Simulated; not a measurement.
Consider PbTe in the rock salt structure (space group Fm-3m, No. 225; a = 6.380 Å). Axes: x, y, z lie along the cube axes.

Level of theory: LDA, PAW, 420 eV (without spin-orbit coupling).

Strains are applied to the cell and any free atomic positions relax; under biaxial strain the out-of-plane vector relaxes too.

One change was made to it. Results:

The shortest interatomic distance increases by 0.025 Å (3.190 Å → 3.215 Å); the band gap drops by 0.30 eV, from 0.57 eV to 0.27 eV.

Task: Which of these changes matches the shifts?
A. biaxial strain +0.42 %, plane normal [111], relaxed out of plane
B. biaxial strain +1.25 %, plane normal [111], relaxed out of plane
C. biaxial strain +2.50 %, plane normal [111], relaxed out of plane
D. biaxial strain +0.83 %, plane normal [111], relaxed out of plane

Result: C, biaxial strain +2.50 %, plane normal [111], relaxed out of plane. For comparison, the band gap in the other runs: biaxial strain +1.25 %, plane normal [111], relaxed out of plane gives 0.42 eV; biaxial strain +0.42 %, plane normal [111], relaxed out of plane gives 0.52 eV; biaxial strain +0.83 %, plane normal [111], relaxed out of plane gives 0.47 eV.

Spin-orbit coupling, missing from these runs, narrows the gap of PbTe strongly, so the gaps here are not comparable with measured ones. Whether these cells are dynamically stable was not tested.
